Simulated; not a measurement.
We consider rutile ZnF₂, described by BLYP (plane waves, PAW).

Numerical settings: plane-wave cutoff 520 eV, 8×8×12 k mesh (along the axes of the cell as run), Fermi–Dirac smearing 0.01 eV, scalar-relativistic PAW data made under PBE.

Cell (relaxed at this level):

```cif
data_F4Zn2
_chemical_formula_sum 'Zn2 F4'
_space_group_name_H-M_alt 'P42/mnm'
_space_group_IT_number 136
_space_group_name_Hall '-P 4n 2n'
_cell_length_a 4.84133
_cell_length_b 4.84133
_cell_length_c 3.19844
_cell_angle_alpha 90.000
_cell_angle_beta 90.000
_cell_angle_gamma 90.000
loop_
_atom_site_label
_atom_site_type_symbol
_atom_site_symmetry_multiplicity
_atom_site_Wyckoff_symbol
_atom_site_fract_x
_atom_site_fract_y
_atom_site_fract_z
_atom_site_occupancy
Zn1 Zn 2 a 0.00000 0.00000 0.00000 1
F1 F 4 f 0.30447 0.30447 0.00000 1
```

### Question
Give the computed bulk modulus, band gap, smallest direct gap on the k points sampled and pressure derivative B′ of the bulk modulus.

### Answer

- bulk modulus: 87.1 GPa
- band gap: 3.52 eV (indirect)
- smallest direct gap on the k points sampled: 3.54 eV
- pressure derivative B′ of the bulk modulus: 6.8

Measured, for comparison: band gap 7.5 ± 0.5 eV (temperature not stated, midpoint of the printed range; as tabulated in Kurzydłowski et al. (2020), arXiv:1912.01850). Computed (rounded) less measured: band gap not scored (a reference that its source doubts or gives as a wide range).

Note: the bulk modulus comes from volumes at which shape and atoms were relaxed.

The result took around 7 core-minutes (rough).

The program is an electronic-structure code.
